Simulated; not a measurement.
# Mg2Sn, response to strain

The reference is Mg₂Sn (space group Fm-3m, No. 225; a = 6.746 Å). Axes: x, y, z lie along the cube axes.

Strains are applied to the cell and any free atomic positions relax; under biaxial strain the out-of-plane vector relaxes too; under stress the whole cell relaxes.

Levels (PAW): PBEsol (420 eV, no spin-orbit coupling); r2SCAN (500 eV, without spin-orbit coupling).

Band gaps by level, all at the geometries relaxed with PBEsol:

| case | PBEsol | r2SCAN |
|---|---|---|
| base | zero | 0.21 eV |
| biaxial strain −0.80 %, plane normal [001], relaxed out of plane | zero | 0.16 eV |
| isotropic strain +1.23 % | zero | 0.14 eV |
| isotropic strain +5.46 % | zero | zero |
| uniaxial stress, 8 GPa compression along x | zero | zero |
| uniaxial stress, 2 GPa compression along x | zero | zero |

Single points use the geometry relaxed with PBEsol. Stability under load was not tested beyond the relaxation.
